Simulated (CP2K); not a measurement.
# Input and output of a self-consistent single point for a (001) slab of MgO (cut from a parent of space group no. 225; 8 atoms in the cell) (CP2K)

Method: PBE, GPW, DZVP-MOLOPT-SR-GTH basis, GTH-PBE potentials (GTH_POTENTIALS) (CP2K).

Input as run:

```
&GLOBAL
  PROJECT calc
  RUN_TYPE ENERGY_FORCE
  PRINT_LEVEL LOW
&END GLOBAL
&FORCE_EVAL
  METHOD Quickstep
  STRESS_TENSOR ANALYTICAL
  &DFT
    BASIS_SET_FILE_NAME BASIS_MOLOPT
    POTENTIAL_FILE_NAME GTH_POTENTIALS
    &QS
      METHOD GPW
      EPS_DEFAULT 1E-10
    &END QS
    &MGRID
      CUTOFF 1000
      REL_CUTOFF 50
      NGRIDS 5
    &END MGRID
    &SCF
      SCF_GUESS ATOMIC
      EPS_SCF 1E-6
      MAX_SCF 100
      ADDED_MOS 11
      &DIAGONALIZATION
        ALGORITHM STANDARD
      &END DIAGONALIZATION
      &MIXING
        METHOD BROYDEN_MIXING
        ALPHA 0.2
        NBUFFER 8
        BETA 1.5
      &END MIXING
      &SMEAR ON
        METHOD FERMI_DIRAC
        ELECTRONIC_TEMPERATURE [K] 232.09
      &END SMEAR
    &END SCF
    &KPOINTS
      SCHEME MONKHORST-PACK 5 5 1
    &END KPOINTS
    &XC
      &XC_FUNCTIONAL PBE
      &END XC_FUNCTIONAL
    &END XC
    &PRINT
      &MO
        EIGENVALUES T
        OCCUPATION_NUMBERS T
        NDIGITS 8
        FILENAME mo
        &EACH
          QS_SCF 0
        &END EACH
        ADD_LAST NUMERIC
      &END MO
      &MULLIKEN OFF
      &END MULLIKEN
    &END PRINT
  &END DFT
  &SUBSYS
    &CELL
      A 2.96798900 0.00000000 0.00000000
      B -2.96798900 2.96798900 0.00000000
      C 0.00000000 0.00000000 20.29598200
      PERIODIC XYZ
    &END CELL
    &COORD
      SCALED
      Mg       0.00000000     0.00000000     0.44830000
      Mg       0.00000000     0.50000000     0.34489600
      Mg       0.00000000     0.00000000     0.65510400
      Mg       0.00000000     0.50000000     0.55170500
      O        0.00000000     0.50000000     0.44830000
      O        0.00000000     0.00000000     0.34489600
      O        0.00000000     0.50000000     0.65510400
      O        0.00000000     0.00000000     0.55170500
    &END COORD
    &KIND Mg
      BASIS_SET DZVP-MOLOPT-SR-GTH-q10
      POTENTIAL GTH-PBE-q10
    &END KIND
    &KIND O
      BASIS_SET DZVP-MOLOPT-SR-GTH-q6
      POTENTIAL GTH-PBE-q6
    &END KIND
  &END SUBSYS
  &PRINT
    &FORCES ON
    &END FORCES
    &STRESS_TENSOR ON
    &END STRESS_TENSOR
  &END PRINT
&END FORCE_EVAL
```

Output (repeated stretches shortened):

```
 GLOBAL| Method name                                                        CP2K
 GLOBAL| Project name                                                       calc
 GLOBAL| Run type                                                   ENERGY_FORCE

 TOTAL NUMBERS AND MAXIMUM NUMBERS

  Total number of            - Atomic kinds:                                   2
                             - Atoms:                                          8
                             - Shell sets:                                     8
                             - Shells:                                        40
                             - Primitive Cartesian functions:                 48
                             - Cartesian basis functions:                     92
                             - Spherical basis functions:                     88

  Maximum angular momentum of- Orbital basis functions:                        2
                             - Local part of the GTH pseudopotential:          2
                             - Non-local part of the GTH pseudopotential:      1

 SCF PARAMETERS         Density guess:                                    ATOMIC
                        max_scf:                                             100
                        max_diis:                                              4
                        eps_scf:                                        1.00E-06
                        eps_diis:                                       1.00E-01
                        eps_eigval:                                     1.00E-05
                        level_shift [a.u.]:                             0.000000
                        added MOs                                        11    0
                        Mixing method:                            BROYDEN_MIXING
                                                charge density mixing in g-space
                        Smear method:                                FERMI_DIRAC
                        Electronic temperature [K]:                        232.1
                        Electronic temperature [a.u.]:                  7.35E-04
                        Accuracy threshold:                             1.00E-10
                        No outer SCF

 Extrapolation method: initial_guess

 Number of electrons:                                                         64
 Number of occupied orbitals:                                                 32
 Number of molecular orbitals:                                                43

 Number of orbital functions:                                                 88
 Number of independent orbital functions:                                     88

 SCF WAVEFUNCTION OPTIMIZATION

  Step     Update method      Time    Convergence         Total energy    Change
     1 NoMix/Diag. 0.20E+00      -     1.92537533      -318.6091046831 -3.19E+02
     2 Broy./Diag. 0.20E+00      -     0.09823651      -309.8320696196  8.78E+00
     3 Broy./Diag. 0.20E+00      -     0.21960092      -313.9678754388 -4.14E+00
     4 Broy./Diag. 0.20E+00      -     0.00687154      -317.6821756488 -3.71E+00
     5 Broy./Diag. 0.20E+00      -     0.03427715      -317.2469233744  4.35E-01
     6 Broy./Diag. 0.20E+00      -     0.00289009      -317.7343769621 -4.87E-01
     7 Broy./Diag. 0.20E+00      -     0.00836199      -317.6133092493  1.21E-01
   [... 22 lines left out ...]
    30 Broy./Diag. 0.20E+00      -     0.00001113      -317.6911570323  7.83E-05
    31 Broy./Diag. 0.20E+00      -     0.00000589      -317.6911831101 -2.61E-05
    32 Broy./Diag. 0.20E+00      -     0.00000813      -317.6912067299 -2.36E-05
    33 Broy./Diag. 0.20E+00      -     0.00000126      -317.6912033782  3.35E-06
    34 Broy./Diag. 0.20E+00      -     0.00000084      -317.6911935001  9.88E-06

  *** SCF run converged in    34 steps ***

  Electronic density on regular grids:        -63.9999999268        0.0000000732
  Core density on regular grids:               63.9999999993       -0.0000000007
  Total charge density on r-space grids:        0.0000000725
  Total charge density g-space grids:           0.0000000725

  Overlap energy of the core charge distribution:               0.00000000000000
  Self energy of the core charge distribution:               -751.49164914749406
  Core Hamiltonian energy:                                    221.20761647569961
  Hartree energy:                                             261.67048313591516
  Exchange-correlation energy:                                -49.07764396419690
  Electronic entropic energy:                                  -0.00000000000000
  Fermi energy:                                                 0.06510000243306

  Total energy:                                              -317.69119350007617
  Total energy (extrapolated to T->0):                       -317.69119350007617

 ENERGY| Total FORCE_EVAL ( QS ) energy [hartree]           -317.691197864356525

 FORCES| Atomic forces [hartree/bohr]
 FORCES|   Atom     x               y               z               |f|
 FORCES|      1  1.59506456E-14 -2.01844666E-14 -1.40210189E-02   1.40210189E-02
 FORCES|      2 -1.36685247E-15  1.98955326E-14  3.08668655E-03   3.08668655E-03
 FORCES|      3  3.53379259E-14 -2.25828933E-14 -3.07724044E-03   3.07724044E-03
 FORCES|      4 -1.05572844E-14  6.56325100E-15  1.40878086E-02   1.40878086E-02
 FORCES|      5  1.09744251E-14 -1.35237832E-14  6.85823075E-04   6.85823075E-04
 FORCES|      6 -8.01903706E-15  3.38341081E-16 -1.10881827E-02   1.10881827E-02
 FORCES|      7 -3.01423217E-16 -4.33745140E-15  1.10979327E-02   1.10979327E-02
 FORCES|      8 -2.39170002E-15 -4.26038813E-15 -6.95164091E-04   6.95164091E-04
 FORCES| Sum     3.96266995E-14 -3.80918579E-14  7.66448644E-05
 FORCES| Total atomic force                                       7.66448644E-05

 STRESS| Analytical stress tensor [bar]
 STRESS|                        x                   y                   z
 STRESS|      x        1.04502496757E+04  -1.31729941855E+03  -1.43419486058E-09
 STRESS|      y       -1.31729941855E+03   8.82958228555E+03  -2.18427398019E-09
 STRESS|      z       -1.43419486058E-09  -2.18427398019E-09   3.44550577132E+04
 STRESS| 1/3 Trace                                             1.79116298915E+04
```

The run converged in 34 iterations.

The starting cell has typed, rounded lattice constants, without a prior relaxation at this level. The slab is cut from that crystal, and its faces are unrelaxed. Its lattice was rescaled by up to half a per cent. Spin polarisation is off, which suits the closed-shell (001) face of MgO. The slab is square in plane (A and A + B are equal and perpendicular), so the xx and yy stresses should be equal and xy zero: their difference and the xy term in the output are numerical artefacts, not a real shear. The stress is also averaged over the whole cell, vacuum included. Values carry the incompleteness of an atom-centred basis.

Cost on one core of a shared machine: roughly 3 min.
